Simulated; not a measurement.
System: chalcopyrite LiInTe2. Method: r²SCAN (plane waves, PAW).

Numerical settings: plane-wave cutoff 560 eV, 8×8×8 k mesh, Fermi–Dirac smearing 0.01 eV, scalar-relativistic PAW data made under PBE.

The volume scan:

```tsv
V (Å³/atom)	E − E_lowest (meV/atom)	P (GPa)
32.048	4.66	1.163
32.716	1.12	0.549
33.384	0.00	0.000
34.051	1.05	-0.497
34.719	4.02	-0.931
```

**Question.** Estimate the bulk modulus from the pressures at 32.716 and 34.051 Å³/atom, and compare it with a fit to all energies.

**Answer.** B = −V dP/dV. Between V = 32.716 and 34.051 Å³/atom, dP/dV = (-0.497 − (0.549))/(34.051 − 32.716) = -0.784 GPa per Å³/atom; at the midpoint 33.383 Å³/atom this gives B ≈ 26.2 GPa. The third-order Birch–Murnaghan fit gives V0 = 33.383 Å³/atom, B0 = 25.9 GPa, B′ = 4.6, which lies within 1 % of that estimate.

Shape and atoms are relaxed at each volume.

Measured, for comparison: equilibrium volume per atom 31.88 Å³/atom (temperature not stated, no zero-point or thermal correction, from a published cell, temperature and pressure not stated; as tabulated in Ma and Brik (2014), arXiv:1410.7489). Computed less measured: equilibrium volume per atom +4.7 %.

Spin–orbit coupling is not included.

The computed numbers hold no vibrational or temperature effects.

The program is a code for electronic structure.
